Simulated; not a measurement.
Results of PBE (plane waves, PAW) for PbF4 (I4/mmm, No. 139).

Settings: plane-wave cutoff 500 eV, scalar-relativistic PAW data made under PBE.

Computed at the level's own relaxed cell.

Problem. What does this level give for the volume per atom, equilibrium lattice constant a and lattice parameter c?

Solution. 
- volume per atom: 17.15 Å³/atom
- equilibrium lattice constant a: 4.379 Å
- lattice parameter c: 8.945 Å

Note: the volume lies 18 % above that of the published cell.

Spin–orbit coupling is not included; it can shift volumes and moduli of such heavy elements.

Static lattice: no zero-point or thermal effects.
